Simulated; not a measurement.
**By hand: formation energy of InP (wurtzite, P6₃mc) from the elements**

This concerns the formation energy of InP (wurtzite, P6₃mc) from the elements. Reaction: P (black phosphorus) + In (I4/mmm) → InP (wurtzite). The sign is products less reactants. The value is per atom of the solid.

InP (wurtzite, P6₃mc), 4 atoms in the cell; this is a cell whose start was taken from, or built on, an entry of a structure database, and that this text hasn't matched to a measured one. Conventional cell: a = b = 4.159 Å, c = 6.833 Å, α = β = 90.00°, γ = 120.00°.

Setting: static, neutral cells (PAW) whose structures rest at the PBE+D3(BJ) level. The program runs with its PAW set soft_1. Other levels take these structures. The lattices are those relaxed with PBE+D3(BJ), so at other levels the solids can be strained, which adds to the spread. A dispersion term (D3(BJ), or D4 for r2SCAN) was computed beside these levels and is taken off wherever the name lacks it. The runs are scalar-relativistic, without spin-orbit coupling.

Total energies of the cells in eV, at zero smearing width. They compare only within one column; the weights balance every element.

| cell | atoms | weight | r2SCAN | PBEsol |
|---|---|---|---|---|
| InP (wurtzite) | 4 | +2 | -12743.58330 | -12531.83584 |
| P (black phosphorus) | 4 | −1 | -3036.48689 | -2960.14164 |
| In (I4/mmm) | 1 | −4 | -5611.87900 | -5525.46855 |

r2SCAN: 2 × (-12743.58330) − (-3036.48689) − 4 × (-5611.87900) = -3.164 eV; dividing by 8 atoms gives -0.40 eV/atom.

PBEsol: 2 × (-12531.83584) − (-2960.14164) − 4 × (-5525.46855) = -1.656 eV; dividing by 8 atoms gives -0.21 eV/atom.

What follows from the r2SCAN value: A formula unit of InP has 2 atoms, so it forms with -0.3955 × 2 = -0.791 eV, or -76.3 kJ/mol at 96.485 kJ/mol per eV.
